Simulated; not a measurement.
Smallest direct gap on the k points sampled of SiO₂ (P6₃/mmc, No. 194, 12 atoms in the cell; start mp-7087; a measured phase of this formula has another space group) at several levels of theory

No measured value is used here.

Q: Put these levels in order of the smallest direct gap on the k points sampled that they give for SiO₂ (P6₃/mmc, No. 194, 12 atoms in the cell; start mp-7087; a measured phase of this formula has another space group), smallest first: HSE06, PBE0, dielectric-dependent PBEsol hybrid.

A: HSE06 (7.13 eV), PBE0 (7.89 eV), dielectric-dependent PBEsol hybrid (10.23 eV)

Computed values are for a static lattice.  Values are at the PBEsol cell. The program's density-functional and Hartree–Fock values are scalar-relativistic unless marked +SOC, with PAW data made under PBE.

A start named mp-… is a Materials Project structure, which need not be a measured phase.
